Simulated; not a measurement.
**CdGeAs2: pressure series**

The reference is CdGeAs2 in the chalcopyrite structure (space group I-42d, No. 122; a = 5.981 Å, c = 11.298 Å).

Cell and atoms are relaxed at each pressure.

Calculations: unnamed code, r2SCAN, PAW, cutoff 500 eV, no spin-orbit coupling.

Notes on the quantities. enthalpy: H = E + PV relative to the base's energy.

| variant | lattice parameter a | enthalpy | c/a ratio |
|---|---|---|---|
| base | 5.981 Å | – | 1.889 |
| pressure 0.9 GPa | 5.955 Å | +0.14 eV/atom | 1.887 |
| pressure 2.1 GPa | 5.923 Å | +0.33 eV/atom | 1.884 |
| pressure 4.5 GPa | 5.868 Å | +0.69 eV/atom | 1.877 |
| pressure 9 GPa | 5.787 Å | +1.34 eV/atom | 1.863 |
| pressure 15 GPa | 5.710 Å | +2.16 eV/atom | 1.837 |
| pressure 22.5 GPa | 5.691 Å | +3.13 eV/atom | 1.753 |

Load acts through the strain it causes; cell and atoms are relaxed under it. Whether these cells are dynamically stable was not tested. Competing high-pressure phases were not computed.
